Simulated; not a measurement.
Base system: CdF2 in the fluorite structure (space group Fm-3m, No. 225; a = 5.384 Å). Axes: x, y, z lie along the cube axes.

Structures relaxed with DFT with PBEsol, PAW potentials and a 420 eV plane-wave cutoff, spin-orbit coupling left out.

Base:

Simulated powder pattern, Cu Kα1, λ = 1.54056 Å (kinematic, ideal powder, no thermal factors, no anomalous dispersion; the 14 strongest lines at most, above 2 %, up to 2θ = 90°):

| 2θ (°) | I/Imax (%) | hkl |
|---|---|---|
| 28.70 | 100 | (111) |
| 33.25 | 21 | (200) |
| 47.74 | 62 | (220) |
| 56.65 | 42 | (311) |
| 59.42 | 6.0 | (222) |
| 69.82 | 8.9 | (400) |
| 77.16 | 16 | (331) |
| 79.56 | 8.3 | (420) |
| 89.00 | 18 | (422) |

After one change:

Simulated powder pattern, Cu Kα1, λ = 1.54056 Å (kinematic, ideal powder, no thermal factors, no anomalous dispersion; the 14 strongest lines at most, above 2 %, up to 2θ = 90°):

```csv
2θ (°),I/Imax (%)
28.82,100
32.98,7.4
33.60,14
47.80,42
48.25,20
56.37,14
57.18,27
59.69,6.0
69.19,3.1
70.63,5.8
77.31,11
78.00,5.3
88.79,6.1
89.80,12
```

Q: What was done to the base?
(A) biaxial strain −0.50 %, plane normal [001], relaxed out of plane
(B) biaxial strain −3.00 %, plane normal [001], relaxed out of plane
(C) biaxial strain +1.50 %, plane normal [001], relaxed out of plane
(D) biaxial strain −1.00 %, plane normal [001], relaxed out of plane

A: D, biaxial strain −1.00 %, plane normal [001], relaxed out of plane. Its volume per atom is 12.85 Å³ against 13.01 Å³, and its space group is I4/mmm (No. 139).

Whether these cells are dynamically stable was not tested.
